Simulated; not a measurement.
## A constructed model of the (111)A surface of zinc-blende GaAs, Ga-terminated, 2x2 Al adatom at T4 (bottom of the slab: 3 H on 4 bottom sites)

Method: r2SCAN, at the PBE geometry (plane waves to 500 eV, PAW).

Slab: 36 atoms, 14.0 Å thick at the start with caps and adatoms; k 3x3x1, smearing 0.025 eV, dipole-corrected; single point; on the structure that PBE left under its start's symmetry; no spin, no spin-orbit, no U. In PBE it is, or lies within 0.01 eV a 1x1 cell of, the lowest of the 2 structures of its composition computed so far; subsurface sites and larger cells were not tried.

* **gap of the slab on its k-mesh**: 0.39 eV
* **highest filled level below the top vacuum level**: 4.59 eV
* **cost**: about 7 core-minutes (a rough figure)
